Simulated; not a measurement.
Base system: V3Ge in the A15 (Cr3Si type) structure (space group Pm-3n, No. 223; a = 4.7045 Å). Axes: x, y, z lie along the cube axes.

Calculations: PBEsol, without spin-orbit coupling.

It is then changed as follows: tensor shear ε_xz = +0.83 % (engineering shear γ = 0.0166), atoms relaxed at fixed cell.

Q: Estimate the effect on the largest internal atomic displacement.

A: The largest internal atomic displacement comes out as 0.018 Å.

Q: What does the calculation give for the energy relative to the base after the change?

A: The energy increases by 0.6 meV/atom.

Without a gap, meshes like the base's 10×10×10 leave anisotropic stresses uncertain by several tenths of a GPa, and small strain energies with them. The cells carry an imposed strain or load. Whether these cells are dynamically stable was not tested. Starting moments died away, wholly or in part, for the base; another magnetic solution may exist. All final runs are without spin polarisation.
